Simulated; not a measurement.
**CsPbBr3, response to strain**

Start from CsPbBr3 in the cubic perovskite structure (space group Pm-3m, No. 221).

```xyz
5
Lattice="6.0028 0.0000 0.0000 0.0000 6.0028 0.0000 0.0000 0.0000 6.0028" Properties=species:S:1:pos:R:3 pbc="T T T"
Cs     0.0000     0.0000     0.0000
Pb     3.0014     3.0014     3.0014
Br     3.0014     0.0000     3.0014
Br     0.0000     3.0014     3.0014
Br     3.0014     3.0014     0.0000
```

Cartesian axes are those of the cell as printed.

Strains are applied to the cell and any free atomic positions relax; under biaxial strain the out-of-plane vector relaxes too.

All numbers come from PBE (PAW, scalar-relativistic without spin-orbit coupling).

Notes on the quantities. in-plane stress: mean in-plane stress (compression positive).

```json
[
 {"variant": "base", "shortest interatomic distance": "3.001 Å", "band gap": "1.78 eV", "ratio −ε⊥/ε∥": "–", "hole mass": "0.18 mₑ (at R)", "in-plane stress": "–"},
 {"variant": "biaxial strain +0.60 %, plane normal [001], relaxed out of plane", "shortest interatomic distance": "2.996 Å", "band gap": "1.80 eV", "ratio −ε⊥/ε∥": "–", "hole mass": "0.17 mₑ out of plane, 0.19 mₑ in plane (at R)", "in-plane stress": "-0.3 GPa"},
 {"variant": "biaxial strain +1.20 %, plane normal [001], relaxed out of plane", "shortest interatomic distance": "2.991 Å", "band gap": "1.81 eV", "ratio −ε⊥/ε∥": "0.30", "hole mass": "0.17 mₑ out of plane, 0.20 mₑ in plane (at R)", "in-plane stress": "-0.5 GPa"},
 {"variant": "biaxial strain +1.80 %, plane normal [001], relaxed out of plane", "shortest interatomic distance": "2.985 Å", "band gap": "1.83 eV", "ratio −ε⊥/ε∥": "0.30", "hole mass": "0.17 mₑ out of plane, 0.21 mₑ in plane (at R)", "in-plane stress": "-0.8 GPa"},
 {"variant": "biaxial strain +2.40 %, plane normal [001], relaxed out of plane", "shortest interatomic distance": "2.980 Å", "band gap": "1.84 eV", "ratio −ε⊥/ε∥": "0.29", "hole mass": "0.17 mₑ out of plane, 0.22 mₑ in plane (at R)", "in-plane stress": "-1.0 GPa"},
 {"variant": "biaxial strain +3.00 %, plane normal [001], relaxed out of plane", "shortest interatomic distance": "2.975 Å", "band gap": "1.85 eV", "ratio −ε⊥/ε∥": "0.29", "hole mass": "0.17 mₑ out of plane, 0.23 mₑ in plane (at R)", "in-plane stress": "-1.2 GPa"}
]
```

Spin-orbit coupling, missing from the scalar runs, can matter with Pb. Masses are band curvatures over ±0.01 Å⁻¹ around the edge. Stability against distortions was not tested. Many cubic perovskites are stable only at high temperature; tilts and polar distortions were not tested. This is not the structure that CsPbBr3 has at room temperature and ambient pressure.
